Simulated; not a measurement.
Worked calculations on one periodic cell of amorphous Si₂₆O₄₆: Si26O46, 72 atoms, volume 1051.7 Å³, made by a melt-quench on the CHGNet potential and relaxed with DFT. O atoms were pushed apart under 1.9 Å during the dynamics, to hinder bonds among them. It is a model cell: composition and starting density were chosen by hand, and all elements were melted together. Cycles of charging were run to anneal it. These are PBE, scalar-relativistic without spin-orbit coupling (plane waves to 420 eV, PAW) values and carry that method's errors. Sampling: a 2×2×2 Γ-centred mesh; Fermi-Dirac width 0.01 eV; collinear spin, started from moments on atoms (at the end a net moment of 0.0 μB, with unpaired spins of both signs, a broken-symmetry state; no other order was tried). Its volume was held where the quench left it, its shape was held as a cube, and it stands at a mean pressure of 0.0 GPa with stress components up to 1.4 GPa; the relaxation ran on the zone centre alone. Its density is the set 2.315 g/cm³. The cell is small and was quenched far faster than a real film, so it is one sample of the glass.

Count formal charges (Si +4, O -2). What does the count lead one to expect at the Fermi level, and what does the calculation give?

26 × (+4) + 46 × (-2) = +12. 12 electrons are left on cation states, in cation-cation bonds, defect levels or the conduction band. On this mesh the highest filled and lowest empty level lie 0.62 eV apart, which parts defect or band states and needn't be the band gap. The cell carries magnetic moments.

The cell was scaled and its atoms relaxed again at each volume (the zone centre alone): 988.6 Å³, 2.86 GPa; 1020.1 Å³, 1.33 GPa; 1051.7 Å³, -0.06 GPa.

Estimate the bulk modulus over this range from B = −dP/d ln V.

Between the ends: −(-0.06 − 2.86) / ln(1051.7/988.6) = 47 GPa, a mean over the range at 0 K with the atoms relaxed.
